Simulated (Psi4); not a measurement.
Psi4 1.11, BP86/def2-svp: Sc(F)2(Cp) ([F][Sc+][F].c1cc[cH-]c1), 13 atoms. The geometry is a generated start, not checked to be a minimum at this level.

```yaml
task: energy
method: bp86
basis: def2-svp
memory: 3 GB
maxiter: 100
keys_of_the_molecule_block: symmetry c1
scf_type: df (default)
guess: auto, which took SAD (default)
scf_initial_accelerator: adiis (default)
e_convergence: 1e-06 (default)
d_convergence: 1e-06 (default)
dft_radial_points: 75 (default)
dft_spherical_points: 302 (default)
basis_functions: 154
grid_points: 275651
```

```xyz
13

Sc    -1.0784     0.4218     0.9732
F     -2.4071    -0.6108     1.5186
F     -1.1855     2.0230     1.7091
C      0.5428     0.9855    -0.7215
C     -0.3555     0.0377    -1.2824
C     -0.1849    -1.1891    -0.5874
C      0.7863    -0.9893     0.4285
C      1.2421     0.3551     0.3379
H      0.7726     1.9621    -1.1323
H     -0.8908     0.1564    -2.2200
H     -0.6053    -2.1445    -0.8766
H      1.2636    -1.7796     0.9968
H      2.1001     0.7717     0.8560
```

Charge 0 and multiplicity 1 are set for this test and not shown to be the ground state.

One run each on 2 threads. Values of diis_max_vecs tried: 3, 6, 10 (default), 20.

**Question.** Which value of diis_max_vecs needs the fewest SCF iterations, and what happens away from it?

**Answer.** Fewest SCF iterations, within one of each other: 6 with 12, 10 (default) with 11, 20 with 11. The count rises to 39 at 3. All converge to one solution.

```csv
diis_max_vecs,SCF iterations,end
3,39,same solution
6,12,same solution
10 (default),11,same solution
20,11,same solution
```
